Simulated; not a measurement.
An input for TiSe2 alone, frozen as in the stack (TiSe2 octahedral (1T)):

Input:
```yaml
crystal:
  lattice:
    - [3.510164251, 0.0, 0.0]
    - [-1.755082125, 3.039891413, 0.0]
    - [0.0, 0.0, 27.82]
  atoms:
    - { symbol: Se, position: [0.666666667, 0.333333333, 0.575484208] }
    - { symbol: Ti, position: [0.0, 0.0, 0.631013452] }
    - { symbol: Se, position: [0.333333333, 0.666666667, 0.686938052] }
  symmetry: { detect: true }
basis:
  ecutwfc: 500
  ecutrho_ratio: 4
  xc_grid: 4
kpoints:
  mp_grid: { grid: [15, 15, 1] }
hamiltonian:
  xc: r2scan
  dispersion: none
  pseudopotentials: { kind: paw }
scf:
  n_extra_bands: 15
  occupations: { method: fermi_dirac, width: 0.05 }
  convergence: { dr2_threshold: 0.000000001 }
output:
  eigenvalues: true
efield:
  axis: 3
  dipole_correction: true
```

Calculation: r2SCAN (plane waves to 500 eV, PAW). Scalar-relativistic, without spin–orbit coupling; the runs are not spin-polarised. Its k-point mesh 15×15×1, Fermi–Dirac width 0.05 eV. A dipole correction is on.

### Question
Write the closing report of this run, without the band table and long remarks, to eight decimals at most.

### Answer
```
SCF converged after 13 iterations
an eigenvalue changed by more than its tolerance at an iteration that met the thresholds in force, so the SCF went on 2 times, its first undamped step at …
Free energy (F): -13464.454965 eV
Harris-Foulkes:  -13464.454965 eV  (|F-HF|=1.02e-10)
Internal energy: -13464.449056 eV  (E = F + TS)
E sigma→0 (E₀):  -13464.452010 eV
Entropy (-TS):   -0.005910 eV (-1.970 meV/atom)
Fermi energy:    -2.155513 eV
Dipole field:    D = -0.000766 V/Å  (p = -0.001257 e·Å, saw-weighted, corrected)
Work function:   Φ+ = 5.4483 eV   Φ− = 5.4270 eV
Levels:          The Fermi level and band energies are counted from a zero that moves with the ramp; work functions are not
--- Per-component energies (eV) ---
  E_band       = -1476.830598
  E_kinetic    = 510.010475
  E_local      = -57387.416013  (includes V_loc(G=0)·N_el)
  E_nonlocal   = -1185.475381
  E_hartree    = 28337.992417
  E_xc         = -290.782045
  E_vxc        = -346.060955  (∫ρ·V_xc dr)
  E_paw        = -4905.170673  (= ΣΔE_a)
  E_vpaw       = 236.406004  (= ΣTr[D̂ρ^β])
  E_aug_tail   = -0.000327  (compensation charges beyond the density's cutoff)
  E_vtau       = 19.720805  (kinetic-family band-sum trace: ∫τ·v_τ [+ j·A + Jᵃ·Aᵃ] dr)
  E_efield     = 0.000000  (sawtooth field / dipole correction)
  E_vefield    = -0.000050  (∫n·V_field dr)
  E_ewald      = 21460.175489
  E_core_change = -3.782998  (= ΣΔE_core)
  E_smearing   = -0.005910  (= −TS)
  E_closure    = 0.000000  (closes the sum)
  Σ components = -13464.454965   (vs F -13464.454965, Δ=0.00e0)
```

Cost: roughly 50 core-seconds.
